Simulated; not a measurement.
Consider the energy of the reaction as written. Reaction: 2 cell B + Cu (fcc) → cell A. The sign is products less reactants.

Cell A: a cell of composition Ti40CuN40, 5.00 g/cm³, strained in plane, with a, b and their angle held at those of TiN (rock salt, Fm-3m); metallic (partly filled levels) with PBE; spin state with PBE: no moments, k-point mesh 3×3×2.
```
CELL_PARAMETERS angstrom
      8.49406     0.00000     0.00000
      0.00000     6.71493    -0.05320
      0.00000    -0.12543    14.76990
ATOMIC_POSITIONS crystal
  Ti 0.01590 0.98181 0.29364
  Ti 0.27234 0.64366 0.35056
  Ti 0.27234 0.09938 0.42545
  Ti 0.01929 0.79442 0.46988
  N  0.02196 0.08977 0.42733
  N  0.27234 0.78494 0.47479
  N  0.27234 0.03000 0.29137
  N  0.02235 0.67223 0.33530
  Ti 0.01752 0.39252 0.40366
  N  0.27234 0.38362 0.39975
  Ti 0.27234 0.49007 0.53442
  Ti 0.02188 0.18513 0.57808
  N  0.02160 0.49632 0.53028
  N  0.27234 0.19253 0.57645
  Ti 0.27234 0.88840 0.60010
  Ti 0.02226 0.62964 0.67078
  N  0.02177 0.89311 0.60491
  N  0.27234 0.61105 0.67028
  Ti 0.27235 0.30780 0.70737
  N  0.02208 0.29588 0.70801
  Ti 0.02139 0.51843 0.20633
  Ti 0.27233 0.19473 0.16985
  Ti 0.27234 0.61164 0.06331
  Ti 0.02232 0.31271 0.03096
  N  0.02163 0.61041 0.07005
  N  0.27234 0.30446 0.02586
  N  0.27234 0.50964 0.20674
  N  0.02120 0.20028 0.17015
  Ti 0.01910 0.91437 0.09815
  N  0.27234 0.92615 0.09372
  Ti 0.27234 0.00418 0.96400
  Ti 0.02094 0.69099 0.92228
  N  0.02155 0.00750 0.96913
  N  0.27234 0.70036 0.92332
  Ti 0.27234 0.39404 0.89654
  Ti 0.02137 0.13214 0.82742
  N  0.02141 0.39670 0.89543
  N  0.27234 0.11145 0.82766
  Ti 0.27234 0.80062 0.79312
  N  0.02192 0.79442 0.79151
  Ti 0.52877 0.98180 0.29364
  Ti 0.77234 0.66025 0.33423
  Ti 0.77234 0.10205 0.42748
  Ti 0.52540 0.79442 0.46988
  N  0.52272 0.08977 0.42732
  N  0.77234 0.78957 0.47360
  N  0.77233 0.99586 0.29133
  N  0.52234 0.67223 0.33531
  Ti 0.52716 0.39253 0.40366
  N  0.77234 0.39310 0.39729
  Ti 0.77234 0.49251 0.53353
  Ti 0.52281 0.18513 0.57808
  N  0.52308 0.49632 0.53028
  N  0.77234 0.19340 0.57580
  Ti 0.77234 0.88980 0.60071
  Ti 0.52242 0.62965 0.67078
  N  0.52291 0.89311 0.60491
  N  0.77234 0.61193 0.67015
  Ti 0.77234 0.30693 0.70720
  N  0.52260 0.29589 0.70801
  Ti 0.52329 0.51843 0.20633
  Ti 0.77234 0.17375 0.17242
  Ti 0.77234 0.61680 0.07499
  Ti 0.52236 0.31271 0.03096
  N  0.52305 0.61040 0.07006
  N  0.77234 0.30316 0.02740
  N  0.77234 0.51738 0.20662
  N  0.52347 0.20028 0.17016
  Ti 0.52558 0.91437 0.09815
  N  0.77234 0.91449 0.10117
  Ti 0.77234 0.00255 0.96584
  Ti 0.52374 0.69100 0.92228
  N  0.52313 0.00750 0.96913
  N  0.77234 0.70095 0.92458
  Ti 0.77234 0.39427 0.89889
  Ti 0.52331 0.13214 0.82742
  N  0.52327 0.39670 0.89543
  N  0.77234 0.11223 0.82865
  Ti 0.77234 0.80251 0.79268
  N  0.52276 0.79442 0.79151
  Cu 0.27235 0.80595 0.20851
```

Cell B: a cell of composition Ti20N20, 4.92 g/cm³, strained in plane, with a, b and their angle held at those of TiN (rock salt, Fm-3m); metallic (partly filled levels) with PBE; spin state with PBE: run without spin, k-point mesh 5×3×2.
```xyz
40
Lattice="4.2470 0.0000 0.0000 0.0000 6.7151 0.0000 0.0000 0.0000 14.6375" Properties=species:S:1:pos:R:3 pbc="T T T"
Ti     0.1769    -0.0406     4.2890
Ti     2.3005     4.4856     4.8212
Ti     2.3005     0.7457     6.1972
Ti     0.1769     5.3870     6.8481
N      0.1769     0.6863     6.2304
N      2.3004     5.3508     6.8991
N      2.3005     0.0268     4.2754
N      0.1769     4.6139     4.8298
Ti     0.1769     2.7327     5.8577
N      2.3005     2.7098     5.8011
Ti     2.3005     3.3427     7.7894
Ti     0.1769     1.2689     8.4403
N      0.1769     3.3789     7.7384
N      2.3004     1.3282     8.4071
Ti     2.3004     5.9970     8.7797
Ti     0.1770     4.2441     9.8163
N      0.1769     6.0199     8.8363
N      2.3005     4.1157     9.8077
Ti     2.3005     2.0551    10.3485
N      0.1769     1.9878    10.3620
Ti     0.1770     3.3170     3.0298
Ti     2.3005     1.1280     2.4976
Ti     2.3005     4.1032     1.1216
Ti     0.1770     2.0294     0.4707
N      0.1770     4.0439     1.0884
N      2.3005     1.9932     0.4197
N      2.3005     3.3844     3.0433
N      0.1770     1.2564     2.4890
Ti     0.1770     6.0903     1.4610
N      2.3005     6.0674     1.5176
Ti     2.3005    -0.0149    14.1668
Ti     0.1770     4.6264    13.5159
N      0.1770     0.0213    14.2178
N      2.3005     4.6858    13.5491
Ti     2.3005     2.6394    13.1765
Ti     0.1770     0.8866    12.1399
N      0.1770     2.6623    13.1199
N      2.3005     0.7582    12.1485
Ti     2.3005     5.4127    11.6077
N      0.1770     5.3453    11.5942
```

Reference: Cu (fcc, Fm-3m), 1 atom in the cell; spin state with PBE: run without spin, k-point mesh 28×28×28 on the run's own vectors. Conventional cell: a = b = c = 3.6298 Å, α = β = γ = 90.00°.

Plane-wave PAW calculations with the program, its default PAW set, cutoff 420 eV, 500 eV for r2SCAN. The structures are at rest with PBE, within the held lattices; other levels are single points on them. Neutral cells; Fermi-Dirac smearing of at most 0.10 eV in the solids, energies taken to zero width. The lattices are those relaxed with PBE or held as stated, so at other levels the solids can be strained, which adds to the spread. Larger cells are relaxed from a start prepared with the learned potential CHGNet, on a coarser mesh till forces fall under 0.03 eV/Å, which some starts already meet. A dispersion term (D3(BJ), or D4 for r2SCAN) was computed beside these levels and is taken off wherever the name lacks it. The PAW files were made for PBE and serve at the other functionals too. Space groups of crystals are read within 0.01 Å. No zero-point or thermal terms. No structure search was made; lower ones may exist. No Hubbard U is applied. No correction for cell size. The cells' k-point meshes differ in density, so the last digit is unsettled. Cell A has symmetry Pm within 0.02 Å and got no random move, so less symmetric positions, which may lie lower, weren't tried. Cell B has symmetry Pnma within 0.02 Å and got no random move, so less symmetric positions, which may lie lower, weren't tried.

Question: What is the computed value (r2SCAN)?

Answer: 2.01 eV, for 2 cell B + Cu (fcc) → cell A.

Question: What do the other levels give, and how wide is the spread?

Answer: 
```csv
Method,value (eV),less r2SCAN
PBE,2.00,-0.01
```

The levels shown span only 0.01 eV, too little to tell them apart.
